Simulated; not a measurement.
# CaF2, pressure series

Consider CaF2 in the fluorite structure (space group Fm-3m, No. 225).

```
CaF2
1.0
    0.00000     2.71029     2.71029
    2.71029     0.00000     2.71029
    2.71029     2.71029     0.00000
Ca F
1 2
Direct
  0.00000   0.00000   0.00000
  0.25000   0.25000   0.25000
  0.75000   0.75000   0.75000
```

Cell and atoms are relaxed at each pressure.

Method: PBEsol/PAW, no SOC.

```tsv
pressure (GPa)	volume per atom (Å³/atom)
-1	13.429
0	13.273
0.3	13.227
0.7	13.167
1.5	?
3	12.852
5	12.607
7.5	12.333
10	12.088
```

### Question
Fit the third-order Birch–Murnaghan form P(V) = (3B₀/2)[(V₀/V)^(7/3) − (V₀/V)^(5/3)]·[1 + (3/4)(B₀′ − 4)((V₀/V)^(2/3) − 1)] (squares taken in P) to the rows shown and predict the withheld row.

### Answer
Least squares on the printed values gives V₀ = 13.272 Å³/atom, B₀ = 86.7 GPa, B₀′ = 4.5; this predicts 13.053 Å³/atom, and the run gives 13.053 Å³/atom, in agreement.

Load acts through the strain it causes; cell and atoms are relaxed under it. No phonon test of stability was made. No other phases were tried under pressure.
